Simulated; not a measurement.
H interstitial started at a bond centre in zinc-blende ZnS (the name describes the start): one set of geometries, relaxed with PBE, evaluated (PAW, plane waves to 420 eV, 500 eV under r2SCAN) with PBE, r2SCAN.

Cell and caveats: 64-site cell; 2×2×2 shifted k-points; start: bond centre of Zn and S, 2.36 Å; charged states image-corrected; finite-size errors of tenths of an eV; flagged in the runs: a strain field that reaches the edge of the cell. With PBE, ε(+1/0) lies above the conduction band edge, so it is no level in the gap: the neutral cell's electron can spill into the conduction band, and values that rest on the neutral state then depend on cell size and k-mesh.

| quantity | PBE | r2SCAN |
|---|---|---|
| host gap (eV) | 2.01 | … |
| ε(+1/0) above the VBM (eV), not thermodynamic with PBE | 2.23 | … |
| ε(0/−1) above the VBM (eV), not thermodynamic with PBE | 0.96 | … |
| neutral formation energy against H2 molecule in a box (eV) | 2.37 | … |
| largest moment on one atom at charge 0 (μB) | 0.12 | … |

Question: Given the lower rungs, what does r2SCAN give?

Answer: 
- host gap (eV), r2SCAN: 2.56
- ε(+1/0) above the VBM (eV), not thermodynamic with PBE, r2SCAN: 2.42
- ε(0/−1) above the VBM (eV), not thermodynamic with PBE, r2SCAN: 1.11
- neutral formation energy against H2 molecule in a box (eV), r2SCAN: 2.40
- largest moment on one atom at charge 0 (μB), r2SCAN: 0.13

The program is a quantum-chemistry and plane-wave code.
